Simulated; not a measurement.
System: interstitial O in rutile SnO2 (charge state -2). The step: several atoms move together, O the farthest; the atom moves 0.83 Å along (0.04, -0.09, -0.21) of the unit cell; the moving atom starts with neighbours O at 2.41, O at 2.43, O at 2.50, O at 2.54; Sn at 2.10, Sn at 2.24, Sn at 2.27 Å and ends with O at 2.29, 2 O at 2.42, O at 2.59, O at 2.71; Sn at 2.10, Sn at 2.17, Sn at 2.18, Sn at 2.68 Å. DFT values are from the program (plane-wave PAW, 420 eV unless said) in a cell of 72 host sites, spin-restricted, static, with no finite-size correction. The charge state is imposed; whether it is stable for some Fermi level was not computed. Sites that were not tried may lie lower. For the PBE band: the program found a first-order saddle point.

| Level | Forward barrier (eV) | Cost of the band or of the saddle's single point |
|---|---|---|
| CHGNet universal potential (has no charge state), its own band | 0.06 | - |
| PBE, one k-point at (0.250, 0.250, 0.250), band relaxed | 0.08 | very roughly 80 core-minutes |
| PBE, a 2×2×2 k-point mesh shifted by half a step, same geometries | 0.08 | about 4 core-minutes (a rough figure) |
| r2SCAN at 500 eV, one k-point at (0.250, 0.250, 0.250), same geometries | 0.06 | about 2.3 core-minutes (a rough figure) |

The program is a first-principles code.
